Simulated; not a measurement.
SnS (Pnma), PBEsol, rigid bands run with an electronic-structure code: band gap 0.55 eV, N_c = 5.52e18 cm⁻³ and N_v = 1.16e19 cm⁻³ at 300 K, conductivity masses along y (a = (11.10, 0.00, 0.00) Å; b = (0.00, 3.98, 0.00) Å; c = (0.00, 0.00, 4.23) Å) of 0.103 mₑ (electrons) and 0.160 mₑ (holes). Take k_BT = 0.02585 eV.

What thermal injection velocity √(2k_BT/πm) limits a ballistic channel along the direction named?

1.68e7 cm/s for electrons and 1.35e7 cm/s for holes, a ratio of √(m_h/m_e) = 1.25, for dilute carriers.

What built-in voltage has an abrupt junction with N_A = 1e17 and N_D = 1e17 cm⁻³, all dopants ionised?

V_bi = E_g/e − (k_BT/e) ln(N_c N_v/(N_A N_D)) = 0.55 − 0.02585 × 8.76 = 0.32 V. It follows the computed gap one for one.

A film of it is 8 nm thick, with its normal along the direction named. Estimate the confinement energies in an infinite well.

ħ²π²/(2m t²) = 0.376 eV·nm²/(m/mₑ × t²) gives 57.0 meV for electrons and 36.7 meV for holes, so the gap would widen to about 0.64 eV. Finite barriers and nonparabolic bands lower this, and with several valleys or bands the heaviest mass along the normal sets the lowest level, not this average.

Rigid, parabolic bands with the computed gap; masses take one relaxation time for all states. Spin-orbit coupling is left out; where it splits the top of the valence band, N_v and the p-type Seebeck coefficient come out somewhat high without it.
